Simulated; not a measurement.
Cell and atoms of amorphous Si56H7 on silicon (111): The frame is taken from a snapshot of dynamics held at 300 K (mean kinetic temperature of the stretch 307 K), run with the CHGNet potential and a short-range wall. The film was packed at a set density and make-up, and crystal atoms are held in the hot stages. The stretch lasted under a few ps.

```
CELL_PARAMETERS angstrom
      7.73575     0.00000     0.00000
      0.00000    13.39871     0.00000
      0.00000     0.00000    24.52197
ATOMIC_POSITIONS crystal
  Si 0.21106 0.08346 0.01234
  Si 0.97965 0.35129 0.00120
  Si 0.21818 0.58030 0.00772
  Si 0.98084 0.83742 0.00730
  Si 0.74596 0.09820 0.01259
  Si 0.47640 0.33085 0.01255
  Si 0.71023 0.59030 0.00625
  Si 0.47448 0.83548 0.00844
  Si 0.97554 0.00646 0.04518
  Si 0.22188 0.25487 0.04529
  Si 0.96596 0.51241 0.04172
  Si 0.22856 0.74926 0.03976
  Si 0.50304 0.00782 0.04229
  Si 0.75576 0.26868 0.03906
  Si 0.48379 0.50060 0.04195
  Si 0.72892 0.74983 0.04677
  Si 0.00000 0.00000 0.14102
  Si 0.25000 0.25000 0.14102
  Si 0.00000 0.50000 0.14102
  Si 0.25000 0.75000 0.14102
  Si 0.50000 0.00000 0.14102
  Si 0.75000 0.25000 0.14102
  Si 0.50000 0.50000 0.14102
  Si 0.75000 0.75000 0.14102
  Si 0.00000 0.16666 0.17322
  Si 0.25000 0.41667 0.17322
  Si 0.00000 0.66667 0.17322
  Si 0.25000 0.91666 0.17322
  Si 0.50000 0.16666 0.17322
  Si 0.75000 0.41667 0.17322
  Si 0.50000 0.66667 0.17322
  Si 0.75000 0.91666 0.17322
  Si 0.00000 0.16666 0.26981
  Si 0.25000 0.41667 0.26981
  Si 0.00000 0.66667 0.26981
  Si 0.25000 0.91666 0.26981
  Si 0.50000 0.16666 0.26981
  Si 0.75000 0.41667 0.26981
  Si 0.50000 0.66667 0.26981
  Si 0.75000 0.91666 0.26981
  Si 0.25000 0.08334 0.30200
  Si 0.00000 0.33333 0.30200
  Si 0.25000 0.58333 0.30200
  Si 0.00000 0.83333 0.30200
  Si 0.75000 0.08334 0.30200
  Si 0.50000 0.33333 0.30200
  Si 0.75000 0.58333 0.30200
  Si 0.50000 0.83333 0.30200
  Si 0.21193 0.07787 0.39753
  Si 0.99038 0.33494 0.40167
  Si 0.25752 0.58410 0.39676
  Si 0.98773 0.84016 0.39486
  Si 0.71672 0.08388 0.39633
  Si 0.50789 0.34959 0.40066
  Si 0.76759 0.58555 0.39629
  Si 0.47396 0.83759 0.39797
  Si 0.96082 0.99553 0.43014
  Si 0.25472 0.24715 0.42266
  Si 0.01495 0.49796 0.43446
  Si 0.24210 0.74545 0.42909
  Si 0.47355 0.99784 0.43479
  Si 0.73369 0.25380 0.43262
  Si 0.50748 0.51697 0.42972
  Si 0.73523 0.76061 0.42589
  Si 0.00045 0.51245 0.52832
  Si 0.63331 0.43532 0.85817
  Si 0.43752 0.84805 0.91373
  Si 0.72685 0.64031 0.63831
  Si 0.72959 0.76747 0.52676
  Si 0.50578 0.50888 0.52374
  Si 0.86210 0.10185 0.57573
  Si 0.35851 0.59092 0.71923
  Si 0.16604 0.92536 0.88202
  Si 0.10186 0.64476 0.64677
  Si 0.45583 0.29243 0.74252
  Si 0.10658 0.72686 0.73937
  Si 0.69604 0.92804 0.88331
  Si 0.85481 0.81959 0.73585
  Si 0.94576 0.24425 0.75031
  Si 0.24790 0.60430 0.55231
  Si 0.49632 0.69446 0.78598
  Si 0.25409 0.84021 0.60348
  Si 0.00883 0.97035 0.71713
  Si 0.68993 0.58123 0.90948
  Si 0.40221 0.01087 0.79520
  Si 0.72971 0.37460 0.63955
  Si 0.95798 0.36217 0.57385
  Si 0.53157 0.47476 0.76445
  Si 0.16280 0.11483 0.59781
  Si 0.44500 0.69438 0.64416
  Si 0.52645 0.30617 0.91807
  Si 0.97665 0.50691 0.78286
  Si 0.19892 0.58016 0.90931
  Si 0.88884 0.78033 0.63965
  Si 0.78643 0.50577 0.70578
  Si 0.50897 0.34785 0.57042
  Si 0.89273 0.34829 0.82563
  Si 0.53544 0.98172 0.68158
  Si 0.06815 0.38837 0.91036
  Si 0.10927 0.50115 0.69306
  Si 0.99475 0.83746 0.55637
  Si 0.68572 0.19453 0.86552
  Si 0.45812 0.67674 0.88259
  Si 0.81133 0.66458 0.78868
  Si 0.12611 0.10377 0.91960
  Si 0.18206 0.88135 0.78396
  Si 0.94263 0.65973 0.87509
  Si 0.20511 0.28571 0.60719
  Si 0.69177 0.23369 0.69331
  Si 0.42065 0.18372 0.81244
  Si 0.74417 0.59832 0.54878
  Si 0.78790 0.07674 0.66634
  Si 0.56627 0.81844 0.70583
  Si 0.26472 0.24491 0.88535
  Si 0.81225 0.07542 0.91590
  Si 0.83579 0.96933 0.52033
  Si 0.93388 0.82717 0.91577
  Si 0.25486 0.98843 0.65453
  Si 0.73925 0.24556 0.53134
  Si 0.18718 0.32631 0.69955
  H  0.49016 0.01542 0.74070
  H  0.18083 0.73560 0.48509
  H  0.56163 0.96076 0.81044
  H  0.27005 0.09617 0.54766
  H  0.99790 0.13948 0.76352
  H  0.22580 0.24067 0.48149
  H  0.35457 0.86138 0.55364
```

Level of theory: PBE, scalar-relativistic without spin-orbit coupling (plane waves to 420 eV, PAW). Sampling: a 2×1×1 Γ-centred mesh; Fermi-Dirac width 0.05 eV; collinear spin, started from a total moment of 1 μB (the moments died out).

Question: What static pressure (without the ions' kinetic part) does the frame have on this sampling and cutoff?

Answer: 0.02 GPa

Question: Give the DFT forces beside those of the CHGNet potential, and the mean absolute difference of the components.

Answer: 
```
atom      Fx     Fy     Fz  Fx CHGNet  Fy CHGNet  Fz CHGNet
-----  -----  -----  -----  ---------  ---------  ---------
Si1     1.67   0.79  -0.04       0.75       0.57      -0.13
Si2     1.53   0.27   0.47       0.71       0.16       0.19
Si3     0.69   0.60  -0.06       0.23       0.38      -0.10
Si4    -0.64  -0.12   1.50      -0.29      -0.17       0.77
Si5    -0.21  -0.03  -0.67      -0.15      -0.10      -0.44
Si6     0.90   0.32   0.06       0.47       0.12      -0.12
Si7     0.65  -0.16   0.26       0.41      -0.16       0.14
Si8     0.66   0.53   0.74       0.13       0.27       0.29
Si9    -0.20  -1.31   0.52       0.04      -0.62       0.28
Si10   -0.33  -0.24  -0.76       0.07      -0.15      -0.33
Si11   -0.06  -0.52   0.36       0.11      -0.35      -0.02
Si12    0.09   0.09   0.58       0.01       0.04       0.15
Si13   -1.47  -0.33  -0.23      -0.73      -0.15       0.00
Si14   -1.69  -1.06   0.99      -0.88      -0.61       0.44
Si15   -1.02  -0.25   0.24      -0.54      -0.12       0.10
Si16    0.00   0.74  -1.43       0.02       0.30      -0.79
Si17   -0.17  -0.04   0.09      -0.11       0.03       0.11
Si18   -0.24   0.18   0.06      -0.17       0.10       0.04
Si19   -0.37   0.13  -0.50      -0.20       0.09      -0.11
Si20   -0.21   0.00  -0.68      -0.11       0.01      -0.21
Si21   -0.06   0.14  -0.38       0.00       0.06      -0.18
Si22    0.30   0.35  -0.65       0.09       0.19      -0.19
Si23   -0.17   0.05  -0.41      -0.07       0.04      -0.13
Si24   -0.23  -0.10   0.41      -0.12      -0.04       0.24
Si25   -0.03   0.02   0.03       0.01       0.01       0.03
Si26    0.09  -0.04  -0.08       0.02      -0.01      -0.03
Si27    0.12  -0.03   0.01       0.02      -0.01       0.01
Si28   -0.01  -0.06  -0.11       0.01       0.00      -0.07
Si29   -0.08  -0.06  -0.26       0.00      -0.01      -0.08
Si30    0.05   0.00   0.05       0.00      -0.01       0.03
Si31    0.02  -0.01  -0.02       0.02       0.00      -0.01
Si32    0.00   0.04  -0.01      -0.01       0.02       0.02
Si33   -0.02   0.03  -0.02       0.02       0.02       0.00
Si34   -0.06   0.04   0.08       0.01      -0.03       0.00
Si35   -0.08   0.02  -0.01      -0.01      -0.02      -0.02
Si36    0.00   0.06  -0.21       0.03       0.02      -0.08
Si37    0.10   0.07   0.15       0.01       0.01       0.07
Si38   -0.01  -0.05  -0.18       0.00      -0.02      -0.05
Si39   -0.06   0.02   0.07       0.00       0.00       0.01
Si40   -0.01  -0.01   0.05      -0.02       0.00      -0.03
Si41   -0.26  -0.33  -0.12      -0.21      -0.14      -0.03
Si42   -0.25   0.14   0.49      -0.11       0.06       0.17
Si43    0.03  -0.06  -0.39       0.02      -0.01      -0.29
Si44   -0.02   0.12  -0.76      -0.04       0.07      -0.48
Si45   -0.12   0.11  -0.36      -0.16       0.01      -0.15
Si46    0.20   0.23   0.33       0.05       0.17       0.08
Si47    0.10  -0.06  -0.41       0.10      -0.04      -0.24
Si48   -0.31   0.00  -0.13      -0.15       0.07      -0.09
Si49    1.24   0.21   0.58       0.63       0.09       0.17
Si50    0.53  -0.54  -0.68       0.22      -0.24      -0.37
Si51   -0.83  -0.15  -0.09      -0.45      -0.17      -0.03
Si52    0.29  -1.20   0.38       0.16      -0.66       0.26
Si53   -0.07   0.03   0.38       0.15       0.14       0.29
Si54   -1.07  -0.77  -0.54      -0.35      -0.39      -0.27
Si55   -0.08   0.59   0.87      -0.16       0.36       0.33
Si56    0.91   0.06   0.17       0.70      -0.01      -0.08
Si57   -0.36   1.04   0.44      -0.16       0.54       0.22
Si58   -0.53   0.53  -0.40      -0.67       0.04       0.04
Si59   -0.36   0.32  -0.90      -0.22       0.21      -0.47
Si60   -1.04   0.67  -1.26      -0.95       0.41      -0.08
Si61    0.17   0.54  -0.18      -0.20       0.29      -0.23
Si62    0.80  -0.76   0.20       0.45      -0.27       0.23
Si63    0.50  -0.69  -0.29       0.38      -0.56      -0.07
Si64    0.24  -0.68   0.52       0.14      -0.31       0.35
Si65   -0.09   0.30   0.01       0.12       0.03       0.08
Si66   -0.03  -0.04  -0.46       0.12      -0.02      -0.07
Si67   -0.20   0.03  -0.08       0.21      -0.16       0.06
Si68    0.00  -1.35   0.53      -0.03      -0.88       0.63
Si69    0.33   0.37  -0.94      -0.04      -0.02      -0.57
Si70   -0.96  -0.55   0.83      -0.80      -0.27       0.49
Si71    0.02   0.75   0.15       0.06       0.48       0.06
Si72    0.20   0.13   0.76       0.01       0.19       0.32
Si73    0.62  -0.13  -0.05       0.28      -0.19      -0.14
Si74    0.57   1.20  -1.57       0.13       0.97      -0.89
Si75   -0.16   1.20  -0.22      -0.16       0.84      -0.32
Si76    0.68  -1.26   0.19       0.41      -0.46       0.20
Si77    0.52  -1.21   0.07       0.03      -0.47       0.10
Si78   -0.78   1.03  -0.44      -0.43       0.33      -0.28
Si79    0.11   1.03  -0.72       0.22       0.04      -0.40
Si80    0.13   0.30   0.98       0.04      -0.08       0.40
Si81   -0.08   0.30  -0.39       0.12       0.13      -0.03
Si82    0.86  -0.71  -0.04       0.70      -0.17      -0.11
Si83    0.18   0.45  -0.21       0.27       0.37      -0.09
Si84    0.72   0.14   0.31       0.25       0.10       0.14
Si85   -2.24  -0.02   0.65      -0.42      -0.16      -0.02
Si86    0.25   0.28  -0.41       0.01       0.00      -0.24
Si87   -1.10  -0.56  -0.38      -0.43      -0.24      -0.17
Si88    0.25  -1.18   0.20       0.34      -0.92       0.17
Si89    0.14   0.26  -1.14       0.18       0.24      -0.60
Si90   -1.11   1.14  -0.21      -0.65       0.51       0.13
Si91   -0.28   0.27   0.12      -0.16       0.32       0.04
Si92    0.22   0.53  -0.38      -0.04       0.14      -0.21
Si93   -0.30  -0.56   0.10      -0.14      -0.33       0.06
Si94    0.07   0.17   0.57       0.37       0.38       0.31
Si95   -1.45   0.07  -0.52      -0.54      -0.01      -0.34
Si96   -0.39   0.04   0.41      -0.06       0.07       0.03
Si97   -0.62   0.32   1.65      -0.29       0.35       0.79
Si98    0.40   0.11  -0.60       0.33       0.56       0.36
Si99    0.55  -0.39  -1.53       0.32      -0.26      -0.64
Si100   0.11  -1.82   1.55       0.00      -1.16       0.88
Si101  -0.35  -0.49  -0.10      -0.34      -0.08      -0.37
Si102  -0.03   1.29  -0.61      -0.20       0.79      -0.52
Si103  -1.00   0.27  -0.32      -0.59       0.21      -0.19
Si104   0.88  -0.35   0.05       0.37      -0.20      -0.04
Si105  -0.09  -1.46  -0.05      -0.10      -0.90      -0.03
Si106   0.53   1.41   0.72       0.09       0.63       0.52
Si107   0.16   0.91   0.79      -0.06       0.43       0.44
Si108   1.36   0.19  -0.06       0.67       0.20       0.08
Si109   0.85   0.31   0.35       0.45       0.30       0.27
Si110   0.29  -0.29   0.37       0.21      -0.30       0.56
Si111   0.52  -0.39  -0.11       0.38      -0.06      -0.28
Si112  -0.30  -0.58   0.27      -0.34      -0.49       0.13
Si113  -0.26  -1.24   0.77      -0.01      -1.08       0.12
Si114  -0.84   0.82   0.35      -0.54       0.42       0.28
Si115   0.28   0.04   1.06       0.23       0.09       0.74
Si116  -0.33  -0.74  -1.20       0.22      -0.33      -0.63
Si117   0.08  -0.10  -1.05       0.06       0.05      -0.74
Si118  -1.33  -0.33   0.10      -0.98      -0.16      -0.08
Si119   0.38   0.81  -0.05       0.13       0.31       0.05
Si120  -0.38  -0.14   0.08      -0.08      -0.18       0.05
H121    0.65   0.74  -0.64       0.34       0.15      -0.77
H122    0.17   0.08   1.08       0.29       0.06       0.21
H123    1.44  -0.62   0.90       0.50      -0.05       0.40
H124   -0.09  -0.11  -0.20      -0.17      -0.10       0.00
H125    0.23  -0.37   0.36       0.00       0.36       0.21
H126    0.17   0.04   0.97       0.28       0.08       0.25
H127    0.76   0.21  -0.46      -0.09       0.06       0.15
```
(forces in eV/Å)
Mean absolute difference 0.242 eV/Å against an r.m.s. DFT component of 0.60 eV/Å.
